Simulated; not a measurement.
## TiB2: transverse stress against strain

TiB2 (AlB2 type, P6/mmm, 8.558 Å³/atom at rest, c along z) under a strain ε along a direction in the basal plane (axis x), the other axes held. PBE in a plane-wave DFT program (PAW, default set), 420 eV, 22×22×18 Γ-centred mesh, Fermi-Dirac smearing 0.10 eV; ions are relaxed within the symmetry of each cell. Stress is positive for a compressed cell.

Here s stands for strain and y for stress zz.

```csv
strain (%),stress zz (GPa)
-3.00,?
-1.50,1.63
-1.00,1.07
-0.50,0.53
0.00,0.01
0.50,-0.49
1.00,-0.97
1.50,-1.43
```

The 7 complete rows are fitted with a straight line, y against s. Means: s 0, y 0.050. About the means, the sum of products is -7.1400 and the sum of squares of s is 7.0000; the slope is their ratio. Least squares gives y = 0.050 - 1.0200·s. Residuals (row less fit): 0.050, 0.000, -0.030, -0.040, -0.030, 0.000, 0.050; standard error 0.041 (degrees of freedom: 5). The slope gives the elastic constant C13 = 102 ± 1.5 GPa.

Problem. What does the fit predict for y at s = -3.00, and how far is the calculated value from it?

Solution. y = 0.050 - 1.0200 × (-3.0) = 3.110 GPa. The calculation gives 3.46 GPa, 0.350 GPa above the prediction (7.2 % of the range of y in the table). The row lies outside the fitted rows, so this is an extrapolation. From the scatter of the fitted rows alone, a prediction at this place has a standard error of 0.064 GPa, so the miss is 5.5 times that.

One order more, fitted to all 13 runs of the series, follows each within 0.01, so the miss is the next term of a smooth law. In a metal these values are sensitive to mesh and smearing; energies are taken to zero smearing, stresses follow the free energy. Rows are the converged runs of the series near zero and its far end; series whose fitted rows scatter by over a few per cent of the range, as at a crossing or softening among them, aren't shown in this form. Most that stay on the fit to the last digits aren't either.
